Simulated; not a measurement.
Step 2 of the relaxation of W on the Si site in beta Si3N4, charge +2: positions (Å) and forces (eV/Å). The numbers are results of PBE, PAW (plane waves to 420 eV), not measurements. 2×2×2 shifted k-points, no spin polarisation. The relaxation began from host sites, with small random moves.

```
84
Lattice="7.6637 0.0000 0.0000 0.0000 13.2739 0.0000 0.0000 0.0000 8.7798" Properties=species:S:1:pos:R:3:forces:R:3 pbc="T T T"
W      0.2586     2.6897     0.7379    0.1044    0.0593   -0.0155
Si     1.4361     5.5568     0.7582    1.0386    0.4568   -0.8808
Si     1.6082     8.2074     2.2022    0.1788    0.1110   -0.0078
Si     2.2217    11.7199     0.7339   -0.1853   -0.4383   -0.1953
Si     2.4674     1.0919     2.2277    2.2536   -0.3017   -0.5115
Si     3.6320     3.9466     2.1620   -0.4093    0.0388    1.6556
Si     4.0452     9.3319     0.7296    0.2332   -0.0936    0.0794
Si     5.2121    12.0928     0.7370   -0.1397   -0.4642   -0.0971
Si     5.4195     1.4966     2.2087   -1.1699   -0.3704    1.4183
Si     6.0095     5.1933     0.7524   -0.8678    0.1209   -0.7586
Si     6.2796     7.8249     2.2068   -0.1545    0.3962   -0.0980
Si     7.4442    10.5872     2.1887   -0.1241    0.0219    0.2853
N      0.0136     4.5200     0.7295   -0.8376    0.0766    0.1182
N      0.0078     8.8651     2.1985   -0.1593   -0.1073   -0.0508
N      1.0956     2.1476     2.2963   -0.7579    0.4563    0.3356
N      1.3733    11.2941     2.1903    0.1926    0.1614    0.1694
N      1.4282     6.4536     2.2023   -0.0639   -0.0434    0.2457
N      2.4092     0.1900     0.7089   -0.2071    0.9291    0.4619
N      2.4544     8.6268     0.7269   -0.1495   -0.0733    0.2281
N      2.8011     4.4114     0.7446   -1.4390    0.4774   -0.8546
N      3.8502     2.2451     2.2211   -0.5623   -1.4970   -0.2819
N      3.8199    11.0586     0.7269    0.2041    0.1587    0.0360
N      4.8593     8.8376     2.1972    0.1387   -0.0856   -0.0816
N      5.2004     4.6361     2.1782    1.3001    0.5249    0.4356
N      5.2349    13.0510     2.1984    0.0757    0.6001   -0.2690
N      6.2271     6.8862     0.7313    0.1468   -0.2302    0.1225
N      6.1974     1.9562     0.7136    1.0315    0.2939    0.1898
N      6.6309    11.0962     0.7307   -0.0156    0.0623   -0.0173
Si     0.1857     2.7161     3.6972    0.5575    0.0190    1.2751
Si     1.3933     5.4821     3.6584    0.8098    0.6669    0.2065
Si     1.6022     8.1795     5.1262    0.1655    0.1546   -0.2160
Si     2.2317    11.7074     3.6623   -0.3223   -0.4522    0.0684
Si     2.4800     1.1408     5.1228   -0.1259   -0.1669   -0.0381
Si     3.6149     3.9393     5.1131    0.0864   -0.0833   -0.1650
Si     4.0562     9.3235     3.6646   -0.1137   -0.0340   -0.0594
Si     5.2232    12.0940     3.6657   -0.1516   -0.4217    0.1603
Si     5.4457     1.5143     5.1297   -0.6960   -0.4492   -0.6459
Si     6.0507     5.1198     3.6672   -0.1294    0.3093   -0.1350
Si     6.2794     7.7985     5.1231   -0.0477    0.4773   -0.0627
Si     7.4489    10.5731     5.1210   -0.1841   -0.1007    0.0058
N      0.0252     4.4421     3.6501   -1.1256   -0.8426   -0.2437
N      0.0044     8.8469     5.1190   -0.1926   -0.0361    0.0119
N      1.0652     2.1844     5.1261   -0.4831    0.2060   -0.4945
N      1.3730    11.2720     5.1211    0.3913    0.2589    0.0323
N      1.4155     6.4367     5.1136   -0.0198   -0.3487    0.2477
N      2.4291     0.1727     3.6743   -0.0537    0.2416   -0.0790
N      2.4568     8.6226     3.6622   -0.1056   -0.0278    0.0328
N      2.7994     4.4468     3.6541    0.2250   -0.2107   -0.4681
N      3.8412     2.2038     5.1202    0.2405    0.1555   -0.0058
N      3.8272    11.0482     3.6573    0.2858    0.2707   -0.0077
N      4.8665     8.8288     5.1209    0.1611   -0.1660    0.1099
N      5.2198     4.6387     5.1270    0.1119   -0.0087   -0.1577
N      5.2452    13.0587     5.1213   -0.0002    0.3580    0.0040
N      6.2509     6.8544     3.6550   -0.0535   -0.6322   -0.0666
N      6.3066     1.9426     3.6530    0.0664    0.2617   -0.2893
N      6.6332    11.0868     3.6626    0.1075   -0.0155   -0.2016
Si     0.1917     2.7117     6.4989   -0.1177    0.0346    0.2828
Si     1.4079     5.4942     6.5818   -0.3574    0.1015   -0.1765
Si     1.6120     8.1984     8.0497   -0.1466    0.3176   -0.3019
Si     2.2268    11.7065     6.5855   -0.1484   -0.5728   -0.1116
Si     2.4762     1.1107     7.9953    1.8930   -0.5917    0.7535
Si     3.5974     3.9589     8.0206    0.8352    0.0205    0.5472
Si     4.0532     9.3234     6.5842   -0.0149   -0.0703   -0.1015
Si     5.2203    12.0963     6.5758    0.0487   -0.6107   -0.2027
Si     5.4068     1.4698     8.0218   -1.2696    0.7064   -1.5558
Si     6.0637     5.1193     6.5825   -0.9006    0.3604    0.3952
Si     6.2789     7.8239     8.0315   -0.1486    0.1402    0.0876
Si     7.4377    10.5842     8.0473    0.1389   -0.0668   -0.0355
N     -0.0248     4.4215     6.6084    1.0930   -0.1718    0.0254
N     -0.0018     8.8597     8.0436    0.2069   -0.0524    0.0657
N      1.1064     2.1659     7.9816   -1.1385    0.5278   -1.4657
N      1.3753    11.2871     8.0527    0.0615    0.0825   -0.0837
N      1.4284     6.4557     8.0400    0.0347   -0.6532    0.4041
N      2.4342     0.1676     6.5749   -0.1028    0.4300   -0.2708
N      2.4508     8.6264     6.5778    0.0129   -0.0396    0.2396
N      2.8005     4.4328     6.5843   -0.5027    0.2599   -0.3748
N      3.8214     2.2465     8.0333    0.2060   -1.2589    0.0573
N      3.8339    11.0478     6.5792    0.0075    0.2897    0.0584
N      4.8644     8.8354     8.0488   -0.0351   -0.0223   -0.0440
N      5.1951     4.6656     8.0684    0.6162    0.1595   -0.1252
N      5.2342    13.0525     8.0426    0.0598    0.0617    0.3130
N      6.2520     6.8492     6.5813    0.0002   -0.3825    0.1377
N      6.2694     1.9711     6.5654    0.8100    0.1751    1.0322
N      6.6392    11.0833     6.5849   -0.2002    0.1995   -0.0302
```

The cell's energy here lies 0.72 eV above the relaxed end, reached after 6 steps.
